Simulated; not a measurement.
For ZnS (model structure, started from the h-BN type, P6₃/mmc, No. 194, 4 atoms in the cell), PBEsol (PAW) gives:

lattice constant a: 3.945 Å
lattice parameter c: 5.682 Å
formation enthalpy: -0.649 eV/atom

Problem. What does PBE-D3(BJ) (PAW) give for the same quantities?

Solution. 
- lattice constant a: 3.959 Å (goes up by 0.4 %)
- lattice parameter c: 5.705 Å (goes up by 0.4 %)
- formation enthalpy: -0.652 eV/atom (moves by -0.003 eV/atom)

Changes are worked out from the printed values.

Unless a cell is named, each level is at its own relaxed cell (PBEsol 19.15, PBE-D3(BJ) 19.37 Å³/atom).

The program's density-functional and Hartree–Fock values are scalar-relativistic unless marked +SOC, with PAW data made under PBE.

A model structure was made by putting elements into a prototype or built by hand; it is no filed structure, need not be a known phase, and can be a saddle point held by its symmetry.
